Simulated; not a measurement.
A 64-atom cell of Nb on the Ti site in rock-salt TiC, charge 0, off equilibrium (a step of a relaxation). The numbers are results of PBE, PAW (plane waves to 420 eV), not measurements. 4×4×4 shifted k-points, no spin polarisation. The relaxation began from host sites. No random moves were made, so the site's symmetry is held.

```
64
Lattice="8.666 0.000 0.000 0.000 8.666 0.000 0.000 0.000 8.666" Properties=species:S:1:pos:R:3 pbc="T T T"
Nb     0.000     0.000     0.000
Ti     0.000     2.167     2.167
Ti     2.167     0.000     2.167
Ti     2.167     2.167     0.000
C      0.000     0.000     2.167
C      0.000     2.167     0.000
C      2.167     0.000     0.000
C      2.167     2.167     2.167
Ti     0.000     0.000     4.333
Ti     0.000     2.167     6.500
Ti     2.167     0.000     6.500
Ti     2.167     2.167     4.333
C      0.000     0.000     6.500
C      0.000     2.167     4.333
C      2.167     0.000     4.333
C      2.167     2.167     6.500
Ti     0.000     4.333     0.000
Ti     0.000     6.500     2.167
Ti     2.167     4.333     2.167
Ti     2.167     6.500     0.000
C      0.000     4.333     2.167
C      0.000     6.500     0.000
C      2.167     4.333     0.000
C      2.167     6.500     2.167
Ti     0.000     4.333     4.333
Ti     0.000     6.500     6.500
Ti     2.167     4.333     6.500
Ti     2.167     6.500     4.333
C      0.000     4.333     6.500
C      0.000     6.500     4.333
C      2.167     4.333     4.333
C      2.167     6.500     6.500
Ti     4.333     0.000     0.000
Ti     4.333     2.167     2.167
Ti     6.500     0.000     2.167
Ti     6.500     2.167     0.000
C      4.333     0.000     2.167
C      4.333     2.167     0.000
C      6.500     0.000     0.000
C      6.500     2.167     2.167
Ti     4.333     0.000     4.333
Ti     4.333     2.167     6.500
Ti     6.500     0.000     6.500
Ti     6.500     2.167     4.333
C      4.333     0.000     6.500
C      4.333     2.167     4.333
C      6.500     0.000     4.333
C      6.500     2.167     6.500
Ti     4.333     4.333     0.000
Ti     4.333     6.500     2.167
Ti     6.500     4.333     2.167
Ti     6.500     6.500     0.000
C      4.333     4.333     2.167
C      4.333     6.500     0.000
C      6.500     4.333     0.000
C      6.500     6.500     2.167
Ti     4.333     4.333     4.333
Ti     4.333     6.500     6.500
Ti     6.500     4.333     6.500
Ti     6.500     6.500     4.333
C      4.333     4.333     6.500
C      4.333     6.500     4.333
C      6.500     4.333     4.333
C      6.500     6.500     6.500
```

### Question
Which atoms (counted from 1) feel the largest forces, and how much energy is released by the end of this relaxation?

### Answer

```csv
atom,Fx,Fy,Fz,size (eV/Å)
C6,0.00,0.40,0.00,0.40
C7,0.40,0.00,0.00,0.40
C5,0.00,0.00,0.40,0.40
C13,0.00,0.00,-0.40,0.40
C22,0.00,-0.40,0.00,0.40
C39,-0.40,0.00,0.00,0.40
```
Relaxation lowers the energy by 0.046 eV.
